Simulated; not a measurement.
# IrO2: response to strain

The reference is IrO$_{2}$ in the rutile structure (space group P4_2/mnm, No. 136; a = 4.529 Å, c = 3.180 Å). Axes: x, y, z lie along a, b, c of the conventional cell.

Strains are applied to the cell and any free atomic positions relax; under biaxial strain the out-of-plane vector relaxes too.

Levels (PAW): PBE (420 eV, spin-orbit coupling left out); r2SCAN (500 eV, spin-orbit coupling left out); PBE+SOC (420 eV, spin-orbit coupling included).

Pressures by level, all at the geometries relaxed with PBE:

| case | PBE | r2SCAN | PBE+SOC |
|---|---|---|---|
| base | 0.0 GPa | -6.8 GPa | 1.5 GPa |
| biaxial strain +1.57 %, plane normal [001], relaxed out of plane | -4.3 GPa | -11.0 GPa | -2.8 GPa |
| strain tensor (xx, yy, zz, yz, xz, xy) = (+1.37, −0.62, +0.58, −0.68, −0.99, +0.89) % | -3.5 GPa | -10.3 GPa | -2.0 GPa |
| strain tensor (xx, yy, zz, yz, xz, xy) = (+0.11, −0.16, −0.94, +0.11, +0.67, −0.57) % | 3.3 GPa | -3.5 GPa | 4.8 GPa |

Single points use the geometry relaxed with PBE. Their cutoffs differ, which shifts pressures a little. The spin-orbit shifts are approximate. Without a gap, meshes like the base's 10×10×15 leave anisotropic stresses uncertain by several tenths of a GPa, and small strain energies with them. Whether these cells are dynamically stable was not tested. No Hubbard U is applied, and correlation can decide whether such a compound is a metal. The runs without spin-orbit coupling are not spin-polarised.
